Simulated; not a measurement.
**Step by step: energy of one form of BaTiO3 over another**

We look at the energy of one form of BaTiO3 over another. The value is E(A) − E(B), in meV per atom.

A: BaTiO3 (R3m), 5 atoms in the cell; spin state with PBE: run without spin.
```yaml
crystal:
  lattice:
    - [2.86305, 1.65298, 2.35643]
    - [-2.86305, 1.65298, 2.35643]
    - [0.00000, -3.30596, 2.35643]
  atoms:
    - { symbol: Ba, position: [0.00620, 0.00620, 0.00620] }
    - { symbol: Ti, position: [0.52041, 0.52041, 0.52041] }
    - { symbol: O, position: [0.48961, 0.48961, 0.97896] }
    - { symbol: O, position: [0.48961, 0.97896, 0.48961] }
    - { symbol: O, position: [0.97896, 0.48961, 0.48961] }
```

B: BaTiO3 (cubic perovskite, Pm-3m), 5 atoms in the cell; spin state with PBE: run without spin. Conventional cell: a = 4.0191 Å, b = 4.0191 Å, c = 4.0191 Å, α = 90.00°, β = 90.00°, γ = 90.00°. This cell is held cubic by symmetry: it is a saddle point of the static energy, unstable to the polar shift of Ti that leads to A.

Setting: static, neutral cells (PAW) whose structures rest at the PBE level. The program runs with its default PAW set. Other levels take these structures. The lattices are those relaxed with PBE, so at other levels the solids can be strained, which adds to the spread. A dispersion term (D3(BJ), or D4 for r2SCAN) was computed beside these levels and is taken off wherever the name lacks it. The PAW files were made for PBE and serve at the other functionals too. Space groups of crystals are read within 0.01 Å. Spin-orbit coupling is left out.

Total energies of the cells in eV, at zero smearing width. They compare only within one column; the weights balance every element.

```tsv
cell	atoms	weight	r2SCAN	r2SCAN+D4
A: BaTiO3 (R3m)	5	+1	-10183.82052	-10184.20424
B: BaTiO3 (cubic perovskite)	5	−1	-10183.78142	-10184.17558
```

r2SCAN: (-10183.82052) − (-10183.78142) = -0.039 eV; dividing by 5 atoms gives -8 meV/atom.

r2SCAN+D4: (-10184.20424) − (-10184.17558) = -0.029 eV; dividing by 5 atoms gives -6 meV/atom.

What follows from the r2SCAN value: Against the thermal energy at 300 K, k_BT = 25.9 meV, the difference of 7.8 meV per atom is 0.30 k_BT. To turn the order at 1000 K, where k_BT = 86.2 meV, the higher one would need 0.090 k_B per atom more entropy.
